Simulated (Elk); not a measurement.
Band structure of Cr (P-1, 2 atoms in the cell).

```
CELL_PARAMETERS angstrom
      2.96890     0.00000     0.00000
      0.00000     2.96890     0.00000
      0.00000     0.00000     2.96890
ATOMIC_POSITIONS crystal
  Cr 0.00575 0.99602 0.99737
  Cr 0.49425 0.50398 0.50263
```
Moments meant for the start (each program seeds them in its own way; μB, in the order of the atoms Cr Cr): 3.0 3.0.

Level of theory: Elk with PBE, all-electron FP-LAPW, Elk's shipped species files, APW+lo basis with extra local orbitals.

Settings: xctype = 20; spinpol = true; rgkmax = 8; stype = 0; swidth = 0.00367493 Ha; ngridk = 6 6 6; reducebf = 0.8; gmaxvr = 14 1/bohr; nxlo = 2; lorbcnd = true; rmtscf = 0.93; lmaxi = 2; nempty = 10 per atom; maxscl = 100.

The starting cell comes from a database of computed structures (which also holds hypothetical and non-ambient phases and stackings), without a prior relaxation at this level. Its atoms were displaced at random from the sites of space group no. 229. The starting moments vanished: the run ended non-magnetic, which need not be the lowest state. Values depend on the basis (sphere radii, cutoffs, local orbitals), which need not be converged.

Levels in eV from the Fermi level, bands 11 to 18 of the first spin channel:
```tsv
point	11	12	13	14	15	16	17	18
Γ	-3.53	-0.70	-0.69	-0.69	1.07	1.08	2.15	2.15
X	-1.47	-1.30	-0.27	-0.27	-0.24	-0.24	0.62	0.77
M	-1.99	-1.99	0.82	0.89	1.05	1.14	1.35	1.36
R	-1.98	-1.96	-1.94	-1.93	1.40	1.40	1.40	1.40
```

Bands cross the Fermi level along this path, so the cell is metallic at this level.

The net moment of the cell came out as 0.00 μB.
